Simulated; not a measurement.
A self-consistent single point of a (110) slab of Zn (cut from a parent of space group no. 194; 10 atoms in the cell) with the program.

Level of theory: PBE, PAW files (plane waves).

The change in words: vacuum of 8 angstrom (first run: 16 Å); efield.axis: default → 3; efield.dipole_correction: default → true. Reference geometry:
```xyz
10
Lattice="4.8283 0.0000 0.0000 0.0000 4.4865 0.0000 0.0000 0.0000 21.2287" Properties=species:S:1:pos:R:3 pbc="T T T"
Zn     3.6212     3.4089     8.0000
Zn     1.2071     0.4179     8.0000
Zn     3.6212     1.1656     9.3071
Zn     1.2071     2.6611     9.3071
Zn     3.6212     3.4089    10.6143
Zn     1.2071     0.4179    10.6143
Zn     3.6212     1.1656    11.9215
Zn     1.2071     2.6611    11.9215
Zn     3.6212     3.4089    13.2287
Zn     1.2071     0.4179    13.2287
```

Reference input (self-consistent single point, DFT, PBE, plane waves, PAW files): kpoints.mp_grid.grid = 5 5 1; hamiltonian.xc = pbe; hamiltonian.pseudopotentials = {kind: paw} (the program's default PAW files); scf.occupations.method = cold; scf.occupations.width = 0.1 eV. This run's input differs from it in these lines:

Input:
```diff
@@ -5,14 +5,14 @@
     - [0.000000, 4.486545, 0.000000]
-    - [0.000000, 0.000000, 21.228700]
+    - [0.000000, 0.000000, 13.228714]
   atoms:
-    - { symbol: Zn, position_ang: [3.621245, 3.408895, 7.999993] }
-    - { symbol: Zn, position_ang: [1.207082, 0.417863, 7.999993] }
-    - { symbol: Zn, position_ang: [3.621245, 1.165622, 9.307108] }
-    - { symbol: Zn, position_ang: [1.207082, 2.661136, 9.307108] }
-    - { symbol: Zn, position_ang: [3.621245, 3.408895, 10.614308] }
-    - { symbol: Zn, position_ang: [1.207082, 0.417863, 10.614308] }
-    - { symbol: Zn, position_ang: [3.621245, 1.165622, 11.921507] }
-    - { symbol: Zn, position_ang: [1.207082, 2.661136, 11.921507] }
-    - { symbol: Zn, position_ang: [3.621245, 3.408895, 13.228707] }
-    - { symbol: Zn, position_ang: [1.207082, 0.417863, 13.228707] }
+    - { symbol: Zn, position_ang: [3.621245, 3.408895, 4.000006] }
+    - { symbol: Zn, position_ang: [1.207082, 0.417863, 4.000006] }
+    - { symbol: Zn, position_ang: [3.621245, 1.165622, 5.307109] }
+    - { symbol: Zn, position_ang: [1.207082, 2.661136, 5.307109] }
+    - { symbol: Zn, position_ang: [3.621245, 3.408895, 6.614317] }
+    - { symbol: Zn, position_ang: [1.207082, 0.417863, 6.614317] }
+    - { symbol: Zn, position_ang: [3.621245, 1.165622, 7.921513] }
+    - { symbol: Zn, position_ang: [1.207082, 2.661136, 7.921513] }
+    - { symbol: Zn, position_ang: [3.621245, 3.408895, 9.228708] }
+    - { symbol: Zn, position_ang: [1.207082, 0.417863, 9.228708] }
 kpoints:
@@ -22,2 +22,5 @@
   pseudopotentials: { paw: { folder: ./paw }, kind: paw }
+efield:
+  axis: 3
+  dipole_correction: true
 scf:
@@ -27,3 +30,2 @@
   eigenvalues: true
-  stress: true
```

Output (repeated stretches shortened):

```
SCF iter   1: F=—  HF=-33188.553887 eV  |F-HF|=—  |Δ(HF+E_count)|=         —  Δρ=3.79e-2  dr2=3.69e0  ethr=3.00e-3  p=-0.000 e·Å  D=-1.47e-8 V/Å  ΔV_dip=0.00 eV  dr2_dipole=5.74e-11  V_vac-E_F(+/−)=4.15/4.17 eV  ⟨swp⟩=1.3  Hψ=4875  notcnv=0
all-band conjugate gradients solve this SCF's bands
efield: sawtooth ramp at fractional position 0.9500 (placed from the atoms, in the widest stretch of the axis that holds none …
   [... lines left out ...]
WARN: efield: at this solve's end the planar-averaged density reaches 2.48e-3 e/Å³ inside the ramp window [0.8744, 0.1256] (bound 1e-5 e/Å³) …
SCF 1 converged in 10 iterations: F = -33187.546981 eV  dr2 = 8.21e-8
Stability not checked (fill_not_monotonic)
Free energy (F): -33187.546981 eV
Internal energy: -33187.545242 eV  (E = F + TS)
E sigma→0 (E₀):  -33187.546401 eV
Entropy (-TS):   -0.001740 eV (-0.174 meV/atom)
Fermi energy:    3.799923 eV
Dipole field:    D = -0.000001 V/Å  (p = -0.000001 e·Å, saw-weighted, corrected)
Work function:   Φ+ = withheld (plateau slope 2.1e-1 eV/Å)   Φ− = withheld (plateau slope 1.5e-1 eV/Å)
Levels:          The Fermi level and band energies are counted from a zero that moves with the ramp; work functions are not
   [... lines left out ...]
  atom   4  Zn     0.00000000    -0.21514660    -0.64594204
  atom   5  Zn    -0.00000000     0.05070579     0.00017049
  atom   6  Zn     0.00000000    -0.05070579     0.00017049
  atom   7  Zn    -0.00000000     0.21514367     0.64601007
  atom   8  Zn    -0.00000000    -0.21514367     0.64601007
  atom   9  Zn    -0.00000000     0.26514339     0.17792888
  atom  10  Zn     0.00000000    -0.26514339     0.17792888
```

The run converged in 10 iterations. Against the reference run the free energy goes up by 1.1 meV/atom and the largest force moves little (0.679 to 0.681 eV/Å).

The starting cell comes from a database of computed structures (which also holds hypothetical and non-ambient phases and stackings), without a prior relaxation at this level. The slab is cut from that crystal, and its faces are unrelaxed. Its lattice was rescaled in the plane by a random factor within 2.5 % of one.
